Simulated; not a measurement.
## BeSe: strain along the normal

BeSe (zinc blende, F-43m, 17.349 Å³/atom at rest) under an equal strain ε in the (111) plane with the normal axis free, as in a coherent film. PBE in a plane-wave DFT program (PAW, default set), 420 eV, 11×11×11 Γ-centred mesh, Fermi-Dirac smearing 0.05 eV; ions are relaxed within the symmetry of each cell.

Here s stands for strain and y for normal strain.

| strain (%) | normal strain (%) |
|---|---|
| -2.50 | ? |
| -1.25 | 0.49 |
| -0.83 | 0.32 |
| -0.42 | 0.17 |
| 0.00 | 0.00 |
| 0.42 | -0.15 |
| 0.83 | -0.31 |
| 1.25 | -0.46 |

Problem. Using a straight line, estimate the missing y at s = -2.50 from the other rows, showing the fit.

Solution. Means: s 0, y 0.009. About the means, the sum of products is -1.8448 and the sum of squares of s is 4.8556; the slope is their ratio. Least squares gives y = 0.009 - 0.3799·s. Residuals (row less fit): 0.006, -0.004, 0.001, -0.009, 0.001, -0.004, 0.006; standard error 0.006 (degrees of freedom: 5). The slope, about -0.38, is the elastic response of the normal axis. At the withheld row, y = 0.009 - 0.3799 × (-2.50) = 0.959%. The calculation gives 0.99%, 0.031% above the prediction (2.1 % of the range of y with this row included). The row lies outside the fitted rows, so this is an extrapolation. From the scatter of the fitted rows alone, a prediction at this place has a standard error of 0.010%, so the miss is 3.1 times that.

Rows are the converged runs of the series near zero and its far end; series whose fitted rows scatter by over a few per cent of the range, as at a crossing or softening among them, aren't shown in this form. Most that stay on the fit to the last digits aren't either.
